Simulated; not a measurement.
Base system: Ge in the diamond structure (space group Fd-3m, No. 227; a = 5.6762 Å).

One thing is altered: cell and atoms relaxed at a pressure of 5 GPa.

Levels (PAW): PBEsol (420 eV, spin-orbit coupling left out); r2SCAN (500 eV, scalar-relativistic without spin-orbit coupling); HSE06 (420 eV, without spin-orbit coupling).

One geometry, relaxed with PBEsol, under each level:

Notes on the quantities. hole mass: degenerate bands, along [100].

| level | band gap | lowest conduction level above the VBM at special points | electron mass | hole mass | pressure |
|---|---|---|---|---|---|
| PBEsol | 0.29 eV | L 0.29 eV; Γ 0.48 eV; X 0.59 eV; U 1.03 eV | 1.7 mₑ along k, 0.077 mₑ across (at L) | – | 5.01 GPa |
| r2SCAN | … | … | … | … | … |
| HSE06 | 1.01 eV | L 1.01 eV; Γ 1.44 eV; X 1.19 eV | – | – | – |

Q: Give the withheld r2SCAN results.

A: 
- r2SCAN, band gap: 0.65 eV
- r2SCAN, lowest conduction level above the VBM at special points: L 0.65 eV; Γ 0.98 eV; X 0.91 eV; U 1.37 eV
- r2SCAN, electron mass: 1.7 mₑ along k, 0.086 mₑ across (at L)
- r2SCAN, hole mass: 0.042, 0.20, 0.20 mₑ (at Γ)
- r2SCAN, pressure: 5.26 GPa

Single points use the geometry relaxed with PBEsol. Their cutoffs differ, which shifts pressures a little. HSE06 gaps are upper bounds (no full band path). Load acts through the strain it causes; cell and atoms are relaxed under it. Effective masses come from finite differences of ±0.01 Å⁻¹. Along k means along the line from Γ to the band edge. Whether these cells are dynamically stable was not tested. Tetrahedral semiconductors of this kind turn to denser phases somewhere between about 1 and 50 GPa; those were not computed, so compressed cells here can lie past the real transition. The zero or small gap of Ge can change with the level of theory.
